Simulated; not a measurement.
A constructed model of the (111) surface of fcc Rh, a pseudomorphic layer of W in the other hollow (bottom of the slab: a bare face, its two planes held)

Calculation: PBE (plane waves to 420 eV, PAW).

Set-up: 7 atoms, 13.8 Å thick at the start with caps and adatoms (thin: gaps and levels are the slab's own); mesh 16x16x1; 0.1 eV smearing; dipole correction on; 2 atoms held, the rest relaxed; symmetry of the start imposed; no spin, no spin-orbit, no U. In PBE it is, or lies within 0.01 eV a 1x1 cell of, the lowest of the 2 structures of its composition computed so far; subsurface sites and larger cells were not tried.

```yaml
work_function_of_the_top_face: 5.44 eV
energy_released_by_relaxation: 0.77 eV
cost: very roughly 2.7 core-minutes
```
